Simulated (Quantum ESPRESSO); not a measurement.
## Quick settings and what they miss: a (101) slab of Mg3Sb2 (cut from a parent of space group no. 164; 15 atoms in the cell)

Self-consistent single point.

```
CELL_PARAMETERS angstrom
      4.47147     0.00000     0.00000
      2.23573     8.07389     0.00000
      0.00000     0.00000    22.05870
ATOMIC_POSITIONS crystal
  Mg 0.61017 0.83226 0.41295
  Mg 0.39235 0.26790 0.36569
  Mg 0.21297 0.62665 0.30270
  Mg 0.22519 0.60222 0.57048
  Mg 0.00737 0.03786 0.52321
  Mg 0.82799 0.39662 0.46022
  Mg 0.84021 0.37218 0.72800
  Mg 0.62239 0.80783 0.68073
  Mg 0.44301 0.16658 0.61774
  Sb 0.62132 0.80996 0.27200
  Sb 0.98401 0.08459 0.39638
  Sb 0.23634 0.57993 0.42953
  Sb 0.59902 0.85455 0.55390
  Sb 0.85135 0.34989 0.58705
  Sb 0.21404 0.62452 0.71142
```

Method of the run: PBE, SSSP 1.1.2 efficiency (PBE) pseudopotentials (plane waves; Quantum ESPRESSO).

Base settings: ecutwfc = 40 Ry; ecutrho = 320 Ry; occupations = smearing; smearing = marzari-vanderbilt; degauss = 0.019992 Ry; potentials = {Mg: Mg.pbe-n-kjpaw_psl.0.3.0.UPF, Sb: sb_pbe_v1.4.uspp.F.UPF}; K_POINTS = automatic 3 3 1 0 0 0; conv_thr = 1e-11 Ry; mixing_beta = 0.5.

Tight run (finer mesh or higher cutoff; not a proven limit): ecutwfc: 40 Ry → 56 Ry; ecutrho: 320 Ry → 448 Ry; conv_thr: 1e-11 Ry → 7.3e-11 Ry; K_POINTS: automatic 3 3 1 0 0 0 → automatic 7 7 1 0 0 0. It gave Fermi level (on the code's own zero) 0.91 eV; pressure averaged over the cell with its vacuum 0.59 GPa; largest force (vector length) 0.999 eV/Å.

Quick runs, as changes from the base:
- A: the base itself
- B: K_POINTS: automatic 3 3 1 0 0 0 → automatic 4 4 1 0 0 0
- C: ecutwfc: 40 Ry → 24 Ry; ecutrho: 320 Ry → 192 Ry
- D: ecutwfc: 40 Ry → 24 Ry; ecutrho: 320 Ry → 192 Ry; conv_thr: 1e-11 Ry → 7.3e-05 Ry; K_POINTS: automatic 3 3 1 0 0 0 → automatic 6 6 1 0 0 0
- E: ecutwfc: 40 Ry → 32 Ry; ecutrho: 320 Ry → 160 Ry; smearing: marzari-vanderbilt → gaussian; degauss: 0.019992 Ry → 0.0147 Ry; conv_thr: 1e-11 Ry → 7.3e-05 Ry; pseudopotentials: {Mg: Mg.pbe-n-kjpaw_psl.0.3.0.UPF, Sb: sb_pbe_v1.4.uspp.F.UPF} → {Mg: mg_lda_v1.4.uspp.F.UPF, Sb: sb_lda_v1.4.uspp.F.UPF}; K_POINTS: automatic 3 3 1 0 0 0 → automatic 6 6 1 0 0 0 [LDA (PZ)]

Energies are extrapolated to zero smearing width, which holds to low order in the width alone (under cold and Methfessel-Paxton smearing the free energy itself is taken).

Dashes: energy of E, another energy zero.

† marks runs with another functional, U, potentials or spin treatment: their distance from the tight run is not a convergence error alone.

The count of work is k-points × plane waves × bands × iterations; it is no time. Core times come from one kind of shared machine and are given to one figure; runs under 30 s give none.

The starting cell comes from a database of computed structures (which also holds hypothetical and non-ambient phases and stackings), without a prior relaxation at this level. The slab is cut from that crystal, and its faces are unrelaxed. Its lattice was rescaled in the plane by a random factor within 2.5 % of one. The two faces of this cut differ, and no dipole correction was used. In the base run, forces exceed 1 eV/Å. Without a gap this mesh is coarse (it stands for a supercell whose shortest in-plane vector is 13 Å).

```tsv
run	energy less tight (meV/atom)	largest miss in a force vector (eV/Å)	count of work / tight	core time / tight (rough)
A	28.4	0.256	0.13	0.2
B	9.9	0.160	0.27	0.3
C	2003.8	0.251	0.062	0.08
D	1972.0	0.177	0.12	0.1
E†	–	0.416	0.32	0.4
```

Among the runs at the tight run's level, the energy misses run from 9.9 to 2003.8 meV/atom.

Left out of this page: 1 run of the series outside the window shown, repeating another row's setting, or not comparable.
